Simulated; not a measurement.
## The (111) surface of fcc Ni, ferromagnetic in its 1x1 cell, outermost plane spacing 2.03 Å in the ideal cut

Level of theory: PBE (plane waves to 420 eV, PAW).

Model: 6-atom slab, 10.2 Å thick at the start (thin: gaps and levels are the slab's own), 17x17x1 mesh, Fermi-Dirac 0.1 eV, dipole correction, all atoms relaxed; held to the start's symmetry, so lower structures may exist; spin-polarised, no spin-orbit, no U.

```
Item                                                        Result
-----------------------------------  -----------------------------
surface energy (mean of both faces)                      1.95 J/m²
surface energy before relaxation                         1.96 J/m²
work function of the top face                              5.06 eV
energy released by relaxation                             0.004 eV
magnetic moment of the cell                                3.92 μB
cost                                 around 4 core-minutes (rough)
```
